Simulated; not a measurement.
Start of a relaxation of (Si,Sn) alloy cell Sn7Si (hypothetical; set up as diamond, but its fourfold network already collapsed when it was pre-relaxed with a machine-learned potential):

```xyz
32
Lattice="-5.5457 6.3170 6.3169 6.2475 -5.5158 6.2023 6.2473 6.2022 -5.5156" Properties=species:S:1:pos:R:3 pbc="T T T"
Sn     4.5728     2.4839    -3.3750
Sn     5.6423    -0.6511    -0.6752
Sn     6.2660    -2.5809     3.2779
Sn     3.1333     6.1885    -2.3735
Sn    -0.6046    -1.0187    -0.9949
Sn     3.1332     3.4851     0.3289
Sn     3.9322     1.1554     2.4942
Sn     6.7859     4.1167     3.1659
Sn     3.9325    -3.3653     7.0139
Si    -0.0722     5.8600     0.0010
Sn     0.5387     2.8234     3.7717
Sn     3.0411     7.9096     4.2679
Sn     1.1677     0.1580     6.0191
Sn     3.5669     5.1017     7.2952
Sn    -2.6813     6.9506     4.7570
Sn    -3.2063     3.9243     7.5660
Sn     3.2418    -1.3797     4.4787
Sn     7.1995     1.3872     1.6106
Si     1.3643     4.5558    -1.3034
Sn    -1.6382     1.7348     5.4959
Sn     0.9520     1.2668     1.0433
Sn     4.6065     5.8386     2.0778
Sn     4.8985     2.3246     5.0677
Sn    -3.5078     4.0170     4.3107
Sn    -1.3493     4.7242     1.9811
Sn     1.3392     7.4120     1.5536
Sn     2.7395     4.6538     4.3624
Si     4.6504    -4.1876     4.6288
Sn     2.7212     1.9351     7.7937
Sn     6.1875     5.2870    -2.6983
Sn     6.1874     3.1606    -0.5721
Si     4.6499    -1.2298     1.6718
```

Computed with PBE (plane waves to 420 eV, PAW). Scalar-relativistic, without spin–orbit coupling. Its k-point mesh 3×3×3, Fermi–Dirac width 0.01 eV.

Held fixed: nothing of the cell; free forces relaxed under 0.03 eV/Å.

What does it relax into, and how much energy is released?

The energy falls by 2.624 eV, and the end has space group P1. It is a disordered metallic packing, denser than the start, and not a diamond-type alloy.

```xyz
32
Lattice="-5.8139 5.6624 5.6937 6.5779 -5.3340 6.0051 6.5488 5.9453 -5.3579" Properties=species:S:1:pos:R:3 pbc="T T T"
Sn     4.9574     2.3049    -3.2885
Sn     5.8078    -0.3944    -1.1296
Sn     6.8979    -3.1703     2.5456
Sn     3.2595     6.3705    -1.6266
Sn    -0.7354    -1.4743    -0.7187
Sn     3.1827     4.0234     0.7350
Sn     3.5274     1.0831     1.8720
Sn     7.5937     3.8890     2.4245
Sn     3.5306    -3.7761     6.7845
Si    -0.0602     4.9981    -0.6295
Sn     0.9957     2.1425     3.5214
Sn     2.8449     7.4202     4.0807
Sn     1.4593    -0.6339     4.9870
Sn     3.6231     4.6773     7.2335
Sn    -2.9777     6.8178     4.4109
Sn    -3.6570     3.7111     7.1704
Sn     4.2874    -1.5174     4.1643
Sn     6.8344     0.8391     1.9717
Si     1.7781     3.8901    -1.7604
Sn    -1.2392     2.0094     5.5741
Sn     0.2417     1.6729     0.4851
Sn     5.2359     5.7898     2.3923
Sn     5.3711     2.0678     4.4911
Sn    -3.5142     3.7780     4.0162
Sn    -1.2316     4.1802     1.7892
Sn     1.5233     6.7089     1.0149
Sn     3.0426     4.2672     4.2190
Si     4.9928    -4.2454     4.3063
Sn     3.3499     1.0946     6.7618
Sn     5.9180     5.3117    -2.8770
Sn     5.8871     2.8351    -0.2850
Si     5.0264    -1.3873     1.4540
```
